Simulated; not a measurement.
ZnCu2GeS4: response to strain

The parent structure is ZnCu₂GeS₄ (space group I-4, No. 82; a = 5.267 Å, c = 10.485 Å). Axes: x, y, z lie along a, b, c of the conventional cell.

Strains are applied to the cell and any free atomic positions relax; under biaxial strain the out-of-plane vector relaxes too; under stress the whole cell relaxes.

Level of theory: PBEsol, PAW, cutoff 420 eV, no spin-orbit coupling.

| change | space group | electron mass | band gap |
|---|---|---|---|
| base | I-4 (No. 82) | 0.11 mₑ along c, 0.12 mₑ across (at Γ) | 0.60 eV |
| biaxial strain −3.99 %, plane normal [001], relaxed out of plane | I-4 (No. 82) | 0.14 mₑ out of plane, 0.12 mₑ in plane (at Γ) | 0.66 eV |
| biaxial strain +0.39 %, plane normal [001], relaxed out of plane | I-4 (No. 82) | 0.11 mₑ out of plane, 0.12 mₑ in plane (at Γ) | 0.58 eV |
| biaxial strain +4.74 %, plane normal [001], relaxed out of plane | I-4 (No. 82) | 0.091 mₑ out of plane, 0.12 mₑ in plane (at Γ) | 0.40 eV |
| isotropic strain +1.86 % | I-4 (No. 82) | ? | ? |
| uniaxial strain ε_yy = −4.30 % | C2 (No. 5) | – | 0.77 eV |
| uniaxial stress, 0.5 GPa tension along z | I-4 (No. 82) | 0.11 mₑ along z, 0.12 mₑ across (at Γ) | 0.60 eV |

### Question
Complete the table.

### Answer

- isotropic strain +1.86 %, electron mass: 0.082 mₑ along c, 0.093 mₑ across (at Γ)
- isotropic strain +1.86 %, band gap: 0.38 eV

Effective masses come from finite differences of ±0.01 Å⁻¹. Beyond what the load breaks, stability against distortions was not tested. All final runs are without spin polarisation.
